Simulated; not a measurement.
Unnamed-code run on a sheet of Te₂Pt (3 atoms in the cell): self-consistent single point.

Computed with PBE (plane waves, PAW; the unnamed code).

The change in words: lattice scaled in the plane by 0.98. Reference geometry:
```xyz
3
Lattice="4.0136 0.0000 0.0000 -2.0068 3.4758 0.0000 0.0000 0.0000 17.2633" Properties=species:S:1:pos:R:3 pbc="T T T"
Pt     0.0000     0.0000     8.6316
Te     0.0000     2.3172    10.2633
Te     2.0068     1.1586     7.0000
```

Reference input (self-consistent single point, DFT, PBE, plane waves, default PAW files): basis.ecutwfc = 420 eV; kpoints.mp_grid.grid = 8 8 1; hamiltonian.xc = pbe; hamiltonian.pseudopotentials = {kind: paw} (the program's default PAW files); scf.occupations.method = fermi_dirac; scf.occupations.width = 0.1 eV. This run's input differs from it in these lines:

```diff
@@ -3,4 +3,4 @@
   lattice:
-    - [4.013565, 0.000000, 0.000000]
-    - [-2.006783, 3.475850, 0.000000]
+    - [3.933294, 0.000000, 0.000000]
+    - [-1.966647, 3.406333, 0.000000]
     - [0.000000, 0.000000, 17.263273]
```

Log, with long lists cut:

```
SCF iter   1: F=—  HF=-26483.663776 eV  |F-HF|=—  |Δ(HF+E_count)|=         —  Δρ=2.67e-3  dr2=1.81e-2  ethr=1.77e-3  ⟨swp⟩=8.5  Hψ=1444  notcnv=0
all-band conjugate gradients solve this SCF's bands
preconditioner: auto → LDOS
SCF iter   2: F=—  HF=-26483.662959 eV  |F-HF|=—  |Δ(HF+E_count)|=   8.17e-4  Δρ=1.06e-3  dr2=6.73e-3  ethr=3.63e-5  ⟨swp⟩=2.0  Hψ=534  notcnv=0
SCF iter   3: F=—  HF=-26483.662671 eV  |F-HF|=—  |Δ(HF+E_count)|=   2.88e-4  Δρ=2.39e-4  dr2=1.91e-4  ethr=1.35e-5  ⟨swp⟩=2.0  Hψ=395  notcnv=0
SCF iter   4: F=—  HF=-26483.662658 eV  |F-HF|=—  |Δ(HF+E_count)|=   1.32e-5  Δρ=4.76e-5  dr2=7.02e-6  ethr=3.83e-7  ⟨swp⟩=2.0  Hψ=471  notcnv=0
SCF iter   5: F=—  HF=-26483.662702 eV  |F-HF|=—  |Δ(HF+E_count)|=   4.35e-5  Δρ=2.04e-5  dr2=1.36e-6  ethr=1.40e-8  ⟨swp⟩=2.0  Hψ=504  notcnv=0
SCF iter   6: F=-26483.662702 eV  HF=-26483.662702 eV  |F-HF|=8.93e-8  |Δ(HF+E_count)|=   2.44e-7  Δρ=5.21e-6  dr2=6.19e-8  ethr=2.00e-10  ⟨swp⟩=5.9  Hψ=1646  notcnv=0
SCF 1 converged in 6 iterations: F = -26483.662702 eV  dr2 = 6.19e-8
Free energy (F): -26483.662702 eV
Internal energy: -26483.619828 eV  (E = F + TS)
E sigma→0 (E₀):  -26483.641265 eV
Entropy (-TS):   -0.042874 eV (-14.291 meV/atom)
Fermi energy:    1.290464 eV
--- Forces (eV/Å), atoms counted from 1 ---
  atom   1  Pt     0.00000000    -0.00000000     0.00000000
  atom   2  Te    -0.00000000     0.00000000    -1.52677355
  atom   3  Te     0.00000000    -0.00000000     1.52677355
--- Stress (GPa, compression-positive) ---
       -1.538330      -0.000000      -0.000000
       -0.000000      -1.538330       0.000000
       -0.000000       0.000000      -3.451272
  P = ⅓ Tr σ = -2.1760 GPa (-21.760 kbar)
  The stress holds the Pulay correction. Without it, at fixed plane waves, as pw.x and ABINIT print it: P = -2.1887 GPa
```

The run converged in 6 iterations. Against the reference run the free energy goes down by 40.3 meV/atom and the largest force goes from 1.817 to 1.527 eV/Å.

The starting cell was generated: these elements placed on a structure prototype, without a prior relaxation; it need not be a known phase or ordering of this composition. For this run, on top of that: lattice scaled in the plane by 0.98. Spin-orbit coupling is off. Spin polarisation is off. Forces in this geometry exceed 1 eV/Å.

Keys are those of the unnamed code.
